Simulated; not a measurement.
Consider a (001) superlattice of 6 layers of SrSe and 6 of KCl (both in the rock salt type), in-plane lattice that of SrSe; the cell holds Sr6Se6K6Cl6.

Method: PBE (plane waves to 420 eV, PAW). No spin–orbit coupling; PBE gaps are too small against experiment. Its k-point mesh 6×6×1, Fermi–Dirac width 0.01 eV.

**Question.** Predict its period and gap.

**Answer.** 
| Property | Value |
|---|---|
| period | 38.17 Å |
| in-plane lattice vector | 4.450 Å |
| PBE gap of the superlattice over the mesh and listed points off it | 2.34 eV |
